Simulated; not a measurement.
## In3GaSbAs3 (model structure, Pmm2, No. 25, 8 atoms in the cell)

Computed with r²SCAN+SOC (plane waves, PAW).

Numerical settings: plane-wave cutoff 560 eV, 14×14×6 k mesh (along the axes of the cell as run), Fermi–Dirac smearing 0.05 eV, PAW data made under PBE.

Cell (relaxed with PBEsol):

Space group Pmm2 (No. 25); a = 4.2933 Å, b = 4.3116 Å, c = 12.2201 Å, α = β = γ = 90.00°

```json
[
 {"atom": "In", "site": "1a", "symmetry": "mm2", "x": "0.0000", "y": "0.0000", "z": "0.9957"},
 {"atom": "As", "site": "1b", "symmetry": "mm2", "x": "0.0000", "y": "0.5000", "z": "0.8715"},
 {"atom": "In", "site": "1d", "symmetry": "mm2", "x": "0.5000", "y": "0.5000", "z": "0.7462"},
 {"atom": "As", "site": "1c", "symmetry": "mm2", "x": "0.5000", "y": "0.0000", "z": "0.6221"},
 {"atom": "In", "site": "1a", "symmetry": "mm2", "x": "0.0000", "y": "0.0000", "z": "0.4971"},
 {"atom": "As", "site": "1b", "symmetry": "mm2", "x": "0.0000", "y": "0.5000", "z": "0.3719"},
 {"atom": "Ga", "site": "1d", "symmetry": "mm2", "x": "0.5000", "y": "0.5000", "z": "0.2634"},
 {"atom": "Sb", "site": "1c", "symmetry": "mm2", "x": "0.5000", "y": "0.0000", "z": "0.1395"}
]
```

```yaml
band_gap: 0.07 eV (indirect, read on the k mesh only, with the valence band top at the mesh point next to Γ, so the true gap can be smaller or closed; also under three smearing widths, so not firm)
```

Note: the relaxation could raise the start's symmetry but not lower it, so the cell can be a saddle point; cell and atoms aren't relaxed at this level (pressure 0.6 GPa).

Static lattice: no zero-point or thermal effects.

It cost very roughly 2.0 core-hours of CPU time.

A model structure was made by putting elements into a prototype or built by hand; it is no filed structure, need not be a known phase, and can be a saddle point held by its symmetry.
